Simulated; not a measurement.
Here is the system:

```
WO3
1.0
    3.79389     0.00000     0.00000
    0.00000     3.79389     0.00000
    0.00000     0.00000     3.80013
W O
1 3
Direct
  0.00000   0.00000   0.00000
  0.00000   0.00000   0.50000
  0.50000   0.00000   0.00000
  0.00000   0.50000   0.00000
```

The numbers are results of PBEsol with spin-orbit coupling, rigid bands (plane waves, PAW), not measurements. Condition of this run: biaxial stress xx = yy = 1 GPa (compression positive) (the target of the relaxation). How the cell was made: cell and atoms relaxed with PBEsol, then loaded as said.

Q: Predict the hole conductivity mass (n e² τ/σ) at 300 K, by direction if it differs.

A: 2.1 (x), 2.1 (y), 1.83 (z) mₑ.

Q: Predict the electron conductivity mass (n e² τ/σ) at 300 K, by direction if it differs.

A: 0.26 mₑ.

Q: And the band gap?

A: 0.40 eV at this level; semilocal functionals usually fall short of the measured gap.

Rigid bands, one relaxation time for all states, no polarons.

WO3 under load (space group P4/mmm) is not the form stable at room temperature and pressure; it is a metastable, high-pressure, high- or low-temperature or hypothetical form.
